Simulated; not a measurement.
Base system: ScAl3 in the Cu3Au type structure (space group Pm-3m, No. 221; relaxed with 0.1 eV smearing).

```
ScAl3
1.0
    4.10667     0.00000     0.00000
    0.00000     4.10667     0.00000
    0.00000     0.00000     4.10667
Sc Al
1 3
Direct
  0.00000   0.00000   0.00000
  0.00000   0.50000   0.50000
  0.50000   0.00000   0.50000
  0.50000   0.50000   0.00000
```

Cartesian axes are those of the cell as printed.

Method: PBE/PAW, no spin-orbit coupling.

Strains are applied to the cell and any free atomic positions relax.

One change was made to it. Results:

```tsv
quantity	base	after
energy relative to the base (free energy F)	0 meV/atom	+8.2 meV/atom
shortest interatomic distance	2.904 Å	2.904 Å
```

Q: Name the change that was made.
(A) uniaxial strain ε_zz = +1.20 %
(B) uniaxial strain ε_zz = +1.80 %
(C) uniaxial strain ε_zz = +3.00 %
(D) uniaxial strain ε_zz = +0.60 %
(E) uniaxial strain ε_zz = +2.40 %

A: C, uniaxial strain ε_zz = +3.00 %. For comparison, the energy relative to the base in the other runs: uniaxial strain ε_zz = +0.60 % gives +0.3 meV/atom; uniaxial strain ε_zz = +2.40 % gives +5.3 meV/atom; uniaxial strain ε_zz = +1.20 % gives +1.4 meV/atom; uniaxial strain ε_zz = +1.80 % gives +3.0 meV/atom.

Stability against distortions was not tested. The final runs are not spin-polarised.
